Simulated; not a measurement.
ZnCu2GeS4: element substitutions

Start from ZnCu$_{2}$GeS$_{4}$ (space group I-4, No. 82; a = 5.3598 Å, c = 10.6506 Å).

Each row replaces one element on all its sites; cell and atoms are relaxed.

Computed with PBE/PAW, without spin-orbit coupling, earlier PAW set.

| case | band gap | density |
|---|---|---|
| base | 0.47 eV | 4.27 g/cm³ |
| Cu → Pb | 0.34 eV | 4.77 g/cm³ |
| Cu → Au | zero | 6.29 g/cm³ |
| Ge → Sn | zero | 4.46 g/cm³ |

With Au and Pb present, leaving out spin-orbit coupling can change the band edges. Stability against distortions was not tested. As relaxed here, ZnPb2GeS4 and ZnAu2GeS4 are hypothetical phases, not in the database extracts checked. The final runs are not spin-polarised. Gaps under 0.05 eV, about the width of the smearing, are given as zero. A zero or small gap of ZnAu2GeS4 and ZnCu2SnS4 can be the functional's error rather than a property of the material.
